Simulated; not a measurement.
A calculation on LaF₃ (P6₃/mmc, No. 194, 8 atoms in the cell; start mp-8354; a measured phase of this formula has another space group) returned lattice constant a 4.198 Å, lattice parameter c 7.385 Å, equilibrium volume per atom 14.09 Å³/atom.

Task: Which level of theory produced these numbers?
(A) PBE-D4
(B) PBE
(C) PBEsol
(D) PBE-D3(BJ)

Result: B, PBE

The others give: PBE-D3(BJ) 4.174 Å, 7.347 Å, 13.86 Å³/atom; PBE-D4 4.176 Å, 7.348 Å, 13.87 Å³/atom; PBEsol 4.129 Å, 7.287 Å, 13.45 Å³/atom.

Unless a cell is named, each level is at its own relaxed cell (PBE 14.09, PBE-D3(BJ) 13.86, PBE-D4 13.87, PBEsol 13.45 Å³/atom).

Caveats: the relaxation could not lower the start's symmetry, so the cell can be a saddle point above a distorted one (PBE-D3(BJ), PBE-D4, PBEsol, PBE). The program's density-functional and Hartree–Fock values are scalar-relativistic unless marked +SOC, with PAW data made under PBE.

A start named mp-… is a Materials Project structure, which need not be a measured phase.
